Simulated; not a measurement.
Start from Be₂C (space group Fm-3m, No. 225; a = 4.3106 Å). Axes: x, y, z lie along the cube axes.

Computed with PBEsol/PAW, no SOC.

Strains are applied to the cell and any free atomic positions relax.

One change was made to it. Results:

The energy increases by 7.3 meV/atom; the band gap decreases by 0.19 eV, from 1.08 eV to 0.89 eV.

Q: Which of these changes matches the shifts?
(A) uniaxial strain ε_zz = +2.50 %
(B) uniaxial strain ε_zz = +1.50 %
(C) uniaxial strain ε_zz = −1.00 %
(D) uniaxial strain ε_zz = −0.50 %
(E) uniaxial strain ε_zz = −2.00 %

A: A, uniaxial strain ε_zz = +2.50 %. For comparison, the band gap in the other runs: uniaxial strain ε_zz = −2.00 % gives 0.79 eV; uniaxial strain ε_zz = +1.50 % gives 0.96 eV; uniaxial strain ε_zz = −0.50 % gives 1.01 eV; uniaxial strain ε_zz = −1.00 % gives 0.93 eV.

Gaps are Kohn–Sham eigenvalue differences; semilocal functionals usually give less than the measured gap. No phonon test of stability was made.
